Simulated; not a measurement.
Starting structure for the (115) surface of silicon, 2 pairs of surface atoms bonded, one H, on a one-bond Si at depth 0.8 Å (bottom of the slab: built like the top, H on every dangling bond, free).

```yaml
crystal:
  lattice:
    - [7.73575, 0.00000, 0.00000]
    - [1.93394, 10.04903, 0.00000]
    - [0.00000, 0.00000, 30.50000]
  atoms:
    - { symbol: Si, position: [0.10077, 0.00000, 0.31426] }
    - { symbol: Si, position: [0.39923, 0.00000, 0.31426] }
    - { symbol: Si, position: [0.44444, 0.22222, 0.34014] }
    - { symbol: Si, position: [0.94444, 0.22222, 0.34014] }
    - { symbol: Si, position: [0.19336, 0.62963, 0.34877] }
    - { symbol: Si, position: [0.49182, 0.62963, 0.34877] }
    - { symbol: Si, position: [0.53704, 0.85185, 0.37466] }
    - { symbol: Si, position: [0.03704, 0.85185, 0.37466] }
    - { symbol: Si, position: [0.18519, 0.25926, 0.38329] }
    - { symbol: Si, position: [0.68519, 0.25926, 0.38329] }
    - { symbol: Si, position: [0.62963, 0.48148, 0.40917] }
    - { symbol: Si, position: [0.12963, 0.48148, 0.40917] }
    - { symbol: Si, position: [0.27778, 0.88889, 0.41780] }
    - { symbol: Si, position: [0.77778, 0.88889, 0.41780] }
    - { symbol: Si, position: [0.72222, 0.11111, 0.44369] }
    - { symbol: Si, position: [0.22222, 0.11111, 0.44369] }
    - { symbol: Si, position: [0.37037, 0.51852, 0.45232] }
    - { symbol: Si, position: [0.87037, 0.51852, 0.45232] }
    - { symbol: Si, position: [0.81481, 0.74074, 0.47820] }
    - { symbol: Si, position: [0.31481, 0.74074, 0.47820] }
    - { symbol: Si, position: [0.46296, 0.14815, 0.48683] }
    - { symbol: Si, position: [0.96296, 0.14815, 0.48683] }
    - { symbol: Si, position: [0.90741, 0.37037, 0.51272] }
    - { symbol: Si, position: [0.40741, 0.37037, 0.51272] }
    - { symbol: Si, position: [0.55556, 0.77778, 0.52135] }
    - { symbol: Si, position: [0.05556, 0.77778, 0.52135] }
    - { symbol: Si, position: [0.00000, 0.00000, 0.54723] }
    - { symbol: Si, position: [0.50000, 0.00000, 0.54723] }
    - { symbol: Si, position: [0.64815, 0.40741, 0.55586] }
    - { symbol: Si, position: [0.14815, 0.40741, 0.55586] }
    - { symbol: Si, position: [0.09259, 0.62963, 0.58175] }
    - { symbol: Si, position: [0.59259, 0.62963, 0.58175] }
    - { symbol: Si, position: [0.74074, 0.03704, 0.59038] }
    - { symbol: Si, position: [0.24074, 0.03704, 0.59038] }
    - { symbol: Si, position: [0.18519, 0.25926, 0.61626] }
    - { symbol: Si, position: [0.68519, 0.25926, 0.61626] }
    - { symbol: Si, position: [0.83333, 0.66667, 0.62489] }
    - { symbol: Si, position: [0.33333, 0.66667, 0.62489] }
    - { symbol: Si, position: [0.27778, 0.88889, 0.65078] }
    - { symbol: Si, position: [0.77778, 0.88889, 0.65078] }
    - { symbol: Si, position: [0.92593, 0.29630, 0.65941] }
    - { symbol: Si, position: [0.42593, 0.29630, 0.65941] }
    - { symbol: Si, position: [0.26960, 0.51852, 0.69513] }
    - { symbol: Si, position: [0.97114, 0.51852, 0.67545] }
    - { symbol: Si, position: [0.01852, 0.92593, 0.69392] }
    - { symbol: Si, position: [0.51852, 0.92593, 0.69392] }
    - { symbol: Si, position: [0.36219, 0.14815, 0.72964] }
    - { symbol: Si, position: [0.06373, 0.14815, 0.70997] }
    - { symbol: H, position: [0.05354, 0.97582, 0.26834] }
    - { symbol: H, position: [0.45856, 0.97582, 0.26834] }
    - { symbol: H, position: [0.42130, 0.31479, 0.30240] }
    - { symbol: H, position: [0.92130, 0.31479, 0.30240] }
    - { symbol: H, position: [0.14613, 0.60545, 0.30285] }
    - { symbol: H, position: [0.55115, 0.60545, 0.30285] }
    - { symbol: H, position: [0.04166, 0.83336, 0.73166] }
```

All values below come from PBE (plane waves to 420 eV, PAW).

Set-up: 55 atoms, 14.1 Å thick at the start with caps and adatoms; mesh 4x3x1; 0.025 eV smearing; dipole correction on; 8 atoms held, the rest relaxed; no symmetry held; spin-polarised, no spin-orbit, no U. Held atoms (counted from 1): 21, 22, 23, 24, 25, 26, 27, 28.

Q: Which atoms move most when this structure relaxes, how far, and what energy is gained?

A: the energy falls by 2.59 eV. In PBE it is, or lies within 0.01 eV a 1x1 cell of, the lowest of the 2 structures of its composition computed so far; subsurface sites and larger cells were not tried. Moves over a fifth of the largest (Å, atoms counted from 1):

| atom | Δx | Δy | Δz |
|---|---|---|---|
| Si46 | -0.13 | 0.44 | -0.42 |
| Si44 | 0.30 | -0.15 | -0.25 |
| Si43 | 0.23 | 0.02 | -0.22 |
| Si47 | 0.19 | 0.04 | -0.24 |
| H53 | -0.20 | -0.11 | 0.21 |
| H49 | -0.20 | -0.10 | 0.20 |
| H50 | 0.16 | -0.12 | 0.17 |
| H54 | 0.14 | -0.08 | 0.15 |
| Si39 | -0.07 | -0.17 | -0.08 |
| Si5 | -0.06 | 0.04 | 0.15 |
| Si1 | -0.06 | 0.04 | 0.15 |
| Si38 | -0.05 | -0.15 | -0.01 |
| Si48 | 0.13 | -0.07 | 0.05 |
| Si2 | 0.04 | 0.01 | 0.13 |
| Si6 | 0.05 | 0.02 | 0.13 |
| Si36 | -0.02 | 0.05 | 0.13 |
| Si42 | -0.10 | 0.04 | 0.06 |

Path of the relaxation:

| step | E − E_final (eV) | largest force component (eV/Å) |
|---|---|---|
| 1 | 2.589 | 1.609 |
| 2 | 0.768 | 1.071 |
| 3 | 0.243 | 0.565 |
| 4 | 0.049 | 0.216 |
| 5 | 0.006 | 0.064 |
| 6 | 0.002 | 0.044 |
| 7 | 0.000 | 0.020 |
